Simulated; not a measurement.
The reference is GaN in the wurtzite structure (space group P6_3mc, No. 186; a = 3.1826 Å, c = 5.1854 Å). Axes: x lies along a and z along c of the hexagonal cell.

Calculations: Kohn–Sham DFT with the PBEsol functional, run with PAW and 420 eV plane waves, no SOC.

For the base:

The electron mass is 0.16 mₑ along c, 0.17 mₑ across (at Γ), the gap character comes out as direct at Γ and the band gap is 1.88 eV. The shortest interatomic distance comes out as 1.946 Å.

Perturbation: the cell is compressed by 1.20 % along x with no lateral relaxation; the atoms relax in the strained cell.

Question: Predict the new electron mass.

Answer: The electron mass becomes 0.16 mₑ along z, 0.18 mₑ across (at Γ) (base: 0.16 mₑ along c, 0.17 mₑ across (at Γ)).

Question: How does this affect the stress?

Answer: The stress (xx, yy, zz, yz, xz, xy; compression positive) is (4.25, 1.60, 1.14, 0.00, 0.00, 0.00) GPa.

Question: Estimate the effect on the gap character.

Answer: The gap character stays direct at Γ.

Question: Estimate the effect on the band gap.

Answer: The band gap rises by 0.018 eV to 1.89 eV.

Question: Predict the new shortest interatomic distance.

Answer: The shortest interatomic distance shrinks by 0.010 Å, from 1.946 Å to 1.936 Å.

Masses are band curvatures over ±0.01 Å⁻¹ around the edge. No phonon test of stability was made. Labels are those of the standard path for the cell's own space group.
